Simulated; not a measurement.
# Step by step: formation energy of SiC (Pnma) from the elements

Subject: the formation energy of SiC (Pnma) from the elements. Reaction: C (graphite) + Si (diamond) → SiC (Pnma). A negative value means that the right-hand side lies lower. The value is per atom of the solid.

SiC (Pnma), 8 atoms in the cell; this is a structure built by hand that this text hasn't matched to a measured one. Conventional cell: a = 5.755 Å, b = 3.125 Å, c = 5.200 Å, α = β = γ = 90.00°.

The program with PAW potentials; structures come from PBE+D3(BJ) relaxations, nuclei static, no net charge. The program runs with its default PAW set. Other levels take these structures. The lattices are those relaxed with PBE+D3(BJ), so at other levels the solids can be strained, which adds to the spread. A dispersion term (D3(BJ), or D4 for r2SCAN) was computed beside these levels and is taken off wherever the name lacks it.

Total energies of the cells in eV, at zero smearing width. They compare only within one column; the weights balance every element.

```json
[
 {"cell": "SiC (Pnma)", "atoms": "8", "weight": "+1", "PBE": "-3547.11777", "RPBE": "-3564.48833"},
 {"cell": "C (graphite)", "atoms": "4", "weight": "−1", "PBE": "-1003.71719", "RPBE": "-1008.87576"},
 {"cell": "Si (diamond)", "atoms": "2", "weight": "−2", "PBE": "-1271.61126", "RPBE": "-1277.78502"}
]
```

PBE: (-3547.11777) − (-1003.71719) − 2 × (-1271.61126) = -0.178 eV; dividing by 8 atoms gives -0.02 eV/atom.

RPBE: (-3564.48833) − (-1008.87576) − 2 × (-1277.78502) = -0.043 eV; dividing by 8 atoms gives -0.01 eV/atom.

What follows from the PBE value: A formula unit of SiC has 2 atoms, so it forms with -0.0223 × 2 = -0.045 eV, or -4.3 kJ/mol at 96.485 kJ/mol per eV.
